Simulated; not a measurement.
Take SnTe in the rock salt structure (space group Fm-3m, No. 225; a = 6.409 Å) as the base.

The other end (x = 1) is CdTe in the rock salt structure (space group Fm-3m, No. 225; a model cell): 28.73 Å³/atom, gap zero; this end may not be an ambient phase.

Computed with PBE, scalar-relativistic without spin-orbit coupling.

Base values:

```
Item       Result
--------  -------
Band gap  0.05 eV
```

One thing is altered: a fraction x = 0.75 of the Sn sites is given to Cd, ordered in a cell of 8 atoms (starting symmetry Pmmm) and fully relaxed.

Starting cell:

```xyz
8
Lattice="0.0000 -3.0993 -3.0993 -6.1987 0.0000 0.0000 0.0000 6.1987 -6.1987" Properties=species:S:1:pos:R:3 pbc="T T T"
Te     0.0000     0.0000     0.0000
Te    -3.0993     3.0993    -6.1987
Te     0.0000     3.0993    -3.0993
Te    -3.0993     0.0000    -3.0993
Cd    -3.0993     3.0993    -9.2980
Sn    -6.1987     3.0993    -6.1987
Cd    -3.0993     0.0000    -6.1987
Cd    -6.1987     0.0000    -3.0993
```

### Question
Predict the new mean first-shell distances.

### Answer
The mean first-shell distances is Sn–Te 3.120 Å (end compound 3.205 Å), Cd–Te 3.083 Å (end compound 3.063 Å).

### Question
What happens to the mixing energy?

### Answer
The mixing energy amounts to -0.01 eV/atom (to 0.01 eV only: unlike meshes or grids).

### Question
Estimate the effect on the deviation of the volume from the linear.

### Answer
The deviation of the volume from the linear (Vegard-type) interpolation amounts to -0.7 %.

### Question
Estimate the effect on the band gap.

### Answer
The band gap goes from 0.05 eV to zero.

Each cell is one ordered arrangement of few atoms, which overstates ordering effects compared with a random alloy. Spin-orbit coupling, missing from the scalar runs, can matter with Te. Whether these cells are dynamically stable was not tested. All final runs are without spin polarisation. This is not the structure that CdTe has at room temperature and ambient pressure. The zero or small gap of SnTe can change with the level of theory.
